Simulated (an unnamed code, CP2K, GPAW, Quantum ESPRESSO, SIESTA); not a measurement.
# Al2CdS4 (P1, 7 atoms in the cell) computed with different codes at matched settings

Self-consistent single point, at a second geometry (atoms moved at random). First geometry:

```yaml
crystal:
  lattice:
    - [-2.79486, 2.79486, 5.08607]
    - [2.79486, -2.79486, 5.08607]
    - [2.79486, 2.79486, -5.08607]
  atoms:
    - { symbol: Al, position: [0.75000, 0.25000, 0.50000] }
    - { symbol: Al, position: [0.50000, 0.50000, 0.00000] }
    - { symbol: Cd, position: [0.00000, 0.00000, 0.00000] }
    - { symbol: S, position: [0.60110, 0.14559, 0.01519] }
    - { symbol: S, position: [0.85441, 0.86960, 0.45551] }
    - { symbol: S, position: [0.13040, 0.58591, 0.98481] }
    - { symbol: S, position: [0.41409, 0.39890, 0.54449] }
```

Second geometry:
```xyz
7
Lattice="-2.7949 2.7949 5.0861 2.7949 -2.7949 5.0861 2.7949 2.7949 -5.0861" Properties=species:S:1:pos:R:3 pbc="T T T"
Al     0.0278     2.8239     2.5171
Al     0.0452     0.0009     5.0790
Cd    -0.0116    -0.0162     0.1110
S     -1.2786     1.3385     3.7207
S      1.3801     1.2483     6.4442
S      3.9882     1.4517    -1.4465
S      1.4385     1.5374     1.3757
```

Shared settings, as the unnamed code writes them: kpoints.mp_grid.grid = 6 6 6; scf.occupations.method = fixed. Potentials and cutoffs stand in the table.

| code | model | ΔF from the first geometry (meV/atom) | pressure (GPa) | largest force (eV/Å) | gap on the mesh (eV) | cutoff |
|---|---|---|---|---|---|---|
| unnamed code | PBEsol, PAW files made with PBE | 29.3 | -0.11 | 1.591 | 2.608 | 420 eV |
| CP2K | PBEsol, GPW, DZVP-MOLOPT-SR-GTH basis, GTH-PBE potentials (GTH_POTENTIALS) | 31.8 | 0.89 | 1.633 | 2.563 | grid 500 Ry |
| GPAW | PBEsol, GPAW PAW datasets PBEsol (made by gpaw-setup) | 29.1 | -0.03 | 1.634 | 2.602 | 550 eV |
| SIESTA | GGA PBEsol, numerical atomic orbitals DZP, PseudoDojo PBEsol standard norm-conserving potentials (rewritten from UPF to PSML) | 29.7 | -0.25 | 1.833 | 2.794 | grid 400 Ry |
| Quantum ESPRESSO | PBEsol, GBRV 1.5 ultrasoft (PBESOL) pseudopotentials | 29.8 | -0.08 | 1.583 | 2.598 | 40 Ry |

Size of the force on each atom (eV/Å): Sizes of forces hide their directions.

```tsv
code	Al1	Al2	Cd3	S4	S5	S6	S7
unnamed code	1.299	0.635	0.859	0.417	0.969	1.591	0.810
CP2K	1.345	0.657	0.949	0.389	1.119	1.633	0.907
GPAW	1.318	0.639	0.859	0.386	0.961	1.634	0.805
SIESTA	1.419	0.664	0.897	0.197	1.046	1.833	0.874
Quantum ESPRESSO	1.300	0.635	0.873	0.427	0.996	1.583	0.826
```

Gaps are read on the mesh.

The spread over the programs that give each value: ΔF from the first geometry within 2.7 meV/atom; pressure within 1.14 GPa; largest force within 0.250 eV/Å; gap on the mesh within 0.231 eV.

CP2K and SIESTA use small atom-centred bases, whose incompleteness enters pressures, forces and empty levels differently from a plane-wave cutoff. The unnamed code's pressure is given at a fixed set of plane waves, as the other plane-wave codes print theirs. In the gap, SIESTA (by 0.192) lies more than 0.12 eV from the median of the plane-wave programs. In the force vectors, CP2K (by 0.211) and SIESTA (by 0.308) lie more than 0.08 eV/Å from the median of the plane-wave programs.

The starting cell comes from a database of computed structures (which also holds hypothetical and non-ambient phases and stackings), without a prior relaxation at this level. For this run, on top of that: atoms moved at random.

Keys are those of the unnamed code.
